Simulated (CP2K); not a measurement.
Checking a run of CP2K on a sheet of SnS₂ (3 atoms in the cell). The aim is a self-consistent single point with DFT PBE, GPW, DZVP-MOLOPT-SR-GTH basis, GTH-PBE potentials (GTH_POTENTIALS).

Cell that was meant: a = 3.6114 Å, b = 3.6114 Å, c = 16.9363 Å, α = 90.00°, β = 90.00°, γ = 120.00°.

Part of the input:

```
      EPS_DEFAULT 1E-10
    &END QS
    &MGRID
      CUTOFF 60
      REL_CUTOFF 50
      NGRIDS 4
    &END MGRID
```

Log, with long lists cut:

```
 GLOBAL| Method name                                                        CP2K
   [... lines left out ...]
                        No outer SCF

 Extrapolation method: initial_guess

 Number of electrons:                                                         16
 Number of occupied orbitals:                                                  8
 Number of molecular orbitals:                                                12

 Number of orbital functions:                                                 39
 Number of independent orbital functions:                                     39
 SCF WAVEFUNCTION OPTIMIZATION

  Step     Update method      Time    Convergence         Total energy    Change
     1 NoMix/Diag. 0.30E+00      -     0.89318437       -24.0720984077 -2.41E+01
     2 Broy./Diag. 0.30E+00      -     0.10570563       -23.6221667610  4.50E-01
     3 Broy./Diag. 0.30E+00      -     0.08621461       -23.8959586348 -2.74E-01
     4 Broy./Diag. 0.30E+00      -     0.00507518       -23.9923579635 -9.64E-02
     5 Broy./Diag. 0.30E+00      -     0.00158138       -23.9616975510  3.07E-02
     6 Broy./Diag. 0.30E+00      -     0.00145670       -23.9488956754  1.28E-02
   [... 12 lines left out ...]
    19 Broy./Diag. 0.30E+00      -     0.00000142       -23.9385226512 -7.96E-07
    20 Broy./Diag. 0.30E+00      -     0.00000056       -23.9385232067 -5.56E-07
    21 Broy./Diag. 0.30E+00      -     0.00000021       -23.9385227466  4.60E-07
    22 Broy./Diag. 0.30E+00      -     0.00000007       -23.9385228364 -8.98E-08
  *** SCF run converged in    22 steps ***

  Overlap energy of the core charge distribution:               0.00000000169845
  Self energy of the core charge distribution:                -55.81946529079338
  Core Hamiltonian energy:                                     12.59254324757952
  Hartree energy:                                              24.89465142408698
  Exchange-correlation energy:                                 -5.60625221896640
  Smearing free energy correction:                              0.00000000000000
  Fermi energy:                                                -0.08248077550636

  Total energy:                                               -23.93852283639482

 ENERGY| Total FORCE_EVAL ( QS ) energy [hartree]            -23.938523100596505

   [... lines left out ...]
 STRESS|                        x                   y                   z
 STRESS|      x        2.40600665852E+04  -7.49027247298E+01   1.09841030476E+03
 STRESS|      y       -7.49027247298E+01   2.42444168599E+04   4.26502752155E+02
 STRESS|      z        1.09841030476E+03   4.26502752155E+02   1.41015975842E+04
 STRESS| 1/3 Trace                                             2.08020270098E+04
```

**Question.** Is this run sound? If not, what is wrong?

**Answer.** The set-up is not safe, though the results compared here are hardly hurt. The density grid's cutoff of 60 Ry is low for GPW, and a converged SCF cycle does not show that the grid is converged. To fix it, raise the cutoff and check convergence. The run converged in 22 iterations without an error; against the sound input the free energy rises by 1.7 meV/atom, the largest force stays at 0.615 eV/Å and the gap on the mesh hardly changes (1.586 to 1.587 eV).

An input that runs soundly differs in these lines (not the only fix; some lines may just follow from the change or write a value another way):
```diff
-      CUTOFF 60
+      CUTOFF 400
```

With that input, the run converged in 22 iterations: free energy E − TS -651.4056 eV; top of the valence band (on the code's own zero) -3.14 eV; gap on the k-point mesh 1.59 eV; pressure averaged over the cell with its vacuum 2.08 GPa; largest force (vector length) 0.615 eV/Å (DFT PBE, GPW, DZVP-MOLOPT-SR-GTH basis, GTH-PBE potentials (GTH_POTENTIALS)).

On the sound input: the starting cell was generated: these elements placed on a structure prototype, without a prior relaxation; it need not be a known phase or ordering of this composition. Its atoms were displaced at random. Values carry the incompleteness of an atom-centred basis.
